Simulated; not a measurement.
```xyz
109
Lattice="6.6816 0.0002 -0.0567 0.9546 4.9599 0.0425 -0.3103 -1.0987 26.3230" Properties=species:S:1:pos:R:3 pbc="T T T"
C      5.4276     0.3148     0.7770
C      3.1813     5.2986     0.9402
C      4.9677     3.0604     0.8264
C      0.7340     4.2880     0.9250
C      3.5860     2.6384     0.8211
C      1.2698     1.3669     0.9105
C      5.0417     0.6614     2.2715
C      3.5200     4.9120     2.3828
C      5.4160     3.1893     2.3203
C      1.1348     4.0485     2.3799
C      3.1513     2.4472     2.3154
C      0.7661     1.5642     2.3405
C      4.0412     3.5195     2.9023
C      1.6912     2.6830     2.8309
C      3.5958     1.0237     2.7878
C      5.9720     1.8117     2.7644
C      1.1649     0.1901     2.9128
C      6.4117     4.2716     2.8889
C      4.0581     3.4895     4.4278
C      1.6905     2.6555     4.4060
C      3.5989     0.9991     4.3673
C      5.9782     1.8083     4.3512
C      1.1885     0.1649     4.4250
C      6.4348     4.2799     4.4134
C      2.1639     1.2691     4.9077
C      6.4442     0.4304     4.8790
C      2.6344     3.7463     4.9554
C      5.0203     4.5751     4.9378
C      6.9351     2.9048     4.8850
C      4.5498     2.0937     4.8934
C      2.1758     1.2510     6.4612
C      6.4613     0.4198     6.4234
C      2.6479     3.7275     6.4931
C      5.0343     4.5590     6.4790
C      6.9463     2.8933     6.4355
C      4.5606     2.0740     6.4483
C      1.2200     3.9939     7.0162
C      5.5187     3.1696     6.9663
C      0.7439     1.5159     6.9934
C      3.1318     2.3458     6.9843
C      5.0381     0.6932     6.9558
C      2.6546    -0.1324     6.9645
C      1.2337     3.9785     8.5612
C      5.5318     3.1531     8.5132
C      0.7565     1.5003     8.5414
C      3.1444     2.3302     8.5322
C      5.0512     0.6767     8.5027
C      2.6683    -0.1477     8.5095
C      6.0093     1.7724     9.0208
C      3.6236     0.9531     9.0335
C      6.4902     4.2472     9.0325
C      1.2403     0.1187     9.0326
C      4.1086     3.4265     9.0456
C      1.7125     2.5951     9.0644
C      6.0201     1.7526    10.5756
C      3.6347     0.9415    10.5841
C      6.5042     4.2311    10.5737
C      1.2538     0.0998    10.5702
C      4.1257     3.4160    10.5901
C      1.7244     2.5770    10.6179
C      4.1351    -0.4336    11.0556
C      2.6996     3.6813    11.1006
C      4.5917     2.0382    11.1178
C      6.9711     2.8473    11.1017
C      2.1977     1.1907    11.1196
C      6.5117     0.3568    11.0413
C      4.1581    -0.4249    12.5801
C      2.7231     3.6561    12.6132
C      4.5978     2.0350    12.7046
C      6.9743     2.8229    12.6811
C      2.1968     1.1630    12.6948
C      6.5287     0.3270    12.5670
C      3.1220     2.2819    13.1851
C      0.7367     1.3995    13.2103
C      2.7533    -0.2026    13.1455
C      5.1538     0.6577    13.1487
C      1.3225     3.8940    13.1857
C      5.5284     3.1855    13.1977
C      2.6188     2.4788    14.6154
C      0.3021     1.2091    14.7045
C      3.1534    -0.4414    14.6002
C      5.6014     0.7871    14.6424
C      1.6619     3.5075    14.6288
C      5.1423     3.5328    14.6928
Mo     1.7492     1.4335    16.2918
Mo     0.9545     4.4656    16.3223
Mo     4.2617     0.3851    16.2625
Mo     5.9392     2.3764    16.2748
Mo     3.4651     3.3845    16.3121
Mo     6.3468     0.9083    18.6515
Mo     5.5897     3.9011    18.6097
Mo     2.1248    -0.0835    18.5842
Mo     3.8837     1.8882    18.6092
Mo     1.3868     2.8702    18.6062
Mo     4.2597     0.3789    20.8839
Mo     3.4980     3.3610    20.9092
Mo     0.0786    -0.6117    20.9394
Mo     1.7882     1.3749    20.9241
Mo     5.9984     2.3704    20.9088
Mo     2.1900    -0.1215    23.2425
Mo     1.4517     2.8324    23.2649
Mo     5.6233     3.8072    23.2246
Mo     6.3750     0.8605    23.1831
Mo     3.9110     1.8405    23.1411
Mo     0.1110    -0.6356    25.5364
Mo     5.9966     2.3619    25.5289
Mo     3.5769     3.2439    25.5683
Mo     4.3198     0.3709    25.5173
Mo     1.8283     1.3154    25.5581
```

The first 84 atoms are the substrate (C-dia), the rest the film (Mo).

Level of theory: PBE (plane waves to 420 eV, PAW). Scalar-relativistic, without spin–orbit coupling; the runs are not spin-polarised; PBE gaps are too small against experiment. Its k-point mesh 4×5×1, Fermi–Dirac width 0.05 eV.

**Question.** Describe the bonding at the interfaces and give the barriers.

**Answer.** A periodic stack without vacuum, bcc Mo (1 1 0) on diamond (1 1 1) (film strained to the substrate): substrate slab C84, film Mo25, surface cells [[-2, 3], [-2, 0]] and [[1, 2], [-3, -1]], film strained by -4.1 and -2.1 %, faces C/C and Mo/Mo. The diamond is cut so that each outermost C atom keeps only one bond to the layer below, not the three of the usual (1 1 1) face, and in the relaxed stack these atoms have paired up. The barriers hold for this termination.
The interface area comes out as 33.1 Å² and the period is 26.33 Å. The gaps between the outermost planes at the two interfaces is 1.58 and 1.59 Å and the C–Mo contacts across the interfaces within 1.22 times the sum of covalent radii comes out as 32, mean 2.26 Å. The hole barrier (PBE) is 0.64 eV and the electron barrier (PBE) is 3.49 eV.
